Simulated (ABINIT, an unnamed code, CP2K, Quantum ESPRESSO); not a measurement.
**Code comparison for Lu3TlC (Pm-3m, 5 atoms in the cell)**

Self-consistent single point.

```yaml
crystal:
  lattice:
    - [4.74607, 0.00000, 0.00000]
    - [0.00000, 4.74607, 0.00000]
    - [0.00000, 0.00000, 4.74607]
  atoms:
    - { symbol: Lu, position: [0.50000, 0.00000, 0.50000] }
    - { symbol: Lu, position: [0.00000, 0.50000, 0.50000] }
    - { symbol: Lu, position: [0.50000, 0.50000, 0.00000] }
    - { symbol: Tl, position: [0.00000, 0.00000, 0.00000] }
    - { symbol: C, position: [0.50000, 0.50000, 0.50000] }
```

Shared settings, as the unnamed code writes them: kpoints.mp_grid.grid = 5 5 5; scf.occupations.method = gaussian; scf.occupations.width = 0.136 eV. Potentials and cutoffs stand in the table.

| code | model | pressure (GPa) | cutoff |
|---|---|---|---|
| unnamed code | LDA (PW92), PAW files made with PBE | -5.08 | default |
| Quantum ESPRESSO | LDA (PZ), PSlibrary ultrasoft (LDA) pseudopotentials | -5.88 | 50 Ry |
| ABINIT | LDA (PW92), PAW (JTH v2.0 LDA PAW) | -5.11 | 24 Ha |
| CP2K | LDA (Pade form), GPW, DZVP-MOLOPT-SR-GTH basis, GTH-PADE potentials (GTH_POTENTIALS) | -5.32 | grid 500 Ry |

On the unnamed code's run: spin-orbit coupling is off.

The spread over the programs that give each value: pressure within 0.80 GPa.

CP2K uses small atom-centred bases, whose incompleteness enters pressures, forces and empty levels differently from a plane-wave cutoff. The unnamed code's pressure is given at a fixed set of plane waves, as the other plane-wave codes print theirs; with its correction for the finite basis it is -5.00 GPa. The same LDA comes in different parametrisations, which differ slightly. Quantum ESPRESSO's Lu pseudopotential keeps the 4f shell frozen in the core (50 valence electrons in the cell), while the other three programs treat it as valence (92 electrons), so its pressure isn't a like-for-like comparison.

The starting cell comes from a database of computed structures (which also holds hypothetical and non-ambient phases and stackings), without a prior relaxation at this level.

Left out of this page: FLEUR (not drawn, or without a comparable value).

Keys are those of the unnamed code.
